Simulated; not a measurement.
## Convergence test for InSe (P1, 4 atoms in the cell)

```yaml
crystal:
  lattice:
    - [2.02334, 1.16818, 8.60852]
    - [-2.02334, 1.16818, 8.60852]
    - [0.00000, -2.33636, 8.60852]
  atoms:
    - { symbol: In, position: [0.11998, 0.10655, 0.10586] }
    - { symbol: In, position: [0.00024, 0.00060, 0.00490] }
    - { symbol: Se, position: [0.61096, 0.62788, 0.61997] }
    - { symbol: Se, position: [0.82652, 0.82266, 0.82698] }
```

Method of the run: HSE06, default PAW files made with PBE (plane waves).

The starting cell comes from a database of computed structures (which also holds hypothetical and non-ambient phases and stackings), without a prior relaxation at this level. Its atoms were displaced at random from the sites of space group no. 160. The program's pressure includes its estimate of the finite-basis (Pulay) stress. Another mesh or the band path of this cell gives a smaller gap, so this value is not converged in the mesh.

Held fixed: basis.ecutwfc = 420 eV; hamiltonian.xc = hse06; hamiltonian.pseudopotentials = {kind: paw} (the program's default PAW files); scf.occupations.method = fixed.

ΔF is the free energy per atom less that of the last row (4 4 4).

The series runs over kpoints.mp_grid.grid = 1 1 1; 2 2 2; 3 3 3; 4 4 4.

Problem. From which setting on does the largest force stay within 0.02 eV/Å of the last one?

Solution. From kpoints.mp_grid.grid = 3 3 3 on; the one before it is off by 0.14 eV/Å. Only the last setting checks this, so the series should go further.

Problem. From which setting on does the energy stay within 5 meV/atom of the last one?

Solution. Only the last setting itself: the one before it still differs by 52 meV/atom, so the series does not show convergence to this tolerance.

```csv
kpoints.mp_grid.grid,ΔF (meV/atom),pressure (GPa),largest force (eV/Å),gap on the mesh (eV),k-points,iterations
1 1 1,2535.7,17.14,3.027,3.677,1,23
2 2 2,288.2,2.21,0.367,1.161,8,20
3 3 3,52.1,0.72,0.219,1.917,14,17
4 4 4,0.00,0.19,0.228,1.151,36,18
```

The gap is read on the k-point mesh of the run and can differ from the gap over the whole zone at this level.

Keys are those of the program.
